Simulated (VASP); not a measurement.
**SrO: transverse stress against strain**

SrO (rock salt, Fm-3m, 17.625 Å³/atom and stress up to 0.06 GPa in the relaxed cell, cube axes along x, y and z) under an equal strain ε along x and y, with z held. PBE in VASP (plane waves, PAW), 600 eV, 10×10×10 Γ-centred mesh, Gaussian smearing 0.05 eV; ions are relaxed, or left where forces stay under 0.02 eV/Å, within the symmetry of each cell. Stress is positive for a compressed cell.

Here s stands for strain and y for stress zz.

| strain (%) | stress zz (GPa) |
|---|---|
| -1.50 | 1.37 |
| -1.00 | 0.88 |
| -0.50 | 0.40 |
| 0.00 | -0.06 |
| 0.50 | -0.52 |
| 1.00 | -0.96 |
| 1.50 | -1.40 |
| 3.00 | ? |

**Question.** Fit y against s with a straight line, and predict the withheld value at s = 3.00.

**Answer.** Means: s 0, y -0.041. About the means, the sum of products is -6.4550 and the sum of squares of s is 7.0000; the slope is their ratio. Least squares gives y = -0.041 - 0.9221·s. Residuals (row less fit): 0.028, -0.001, -0.020, -0.019, -0.018, 0.003, 0.024; standard error 0.022 (degrees of freedom: 5). The slope gives the elastic constant 2C12 = 92.2 ± 0.8 GPa (± standard error of the fit, which holds the terms cut off). At the withheld row, y = -0.041 - 0.9221 × 3.0 = -2.807 GPa. The calculation gives -2.64 GPa, 0.167 GPa above the prediction (4.2 % of the range of y in the table). The row lies outside the fitted rows, so this is an extrapolation. From the scatter of the fitted rows alone, a prediction at this place has a standard error of 0.035 GPa, so the miss is 4.8 times that.

A polynomial of degree 2 through the 12 other runs of the series gives -2.63 there, so most of the miss is curvature that the fit leaves out. Rows are the converged runs of the series near zero and its far end, less any whose ions stayed unrelaxed beside relaxed ones; series whose fitted rows scatter by over a few per cent of the range, as at a crossing or softening among them, aren't shown in this form. Most that stay on the fit to the last digits aren't either.
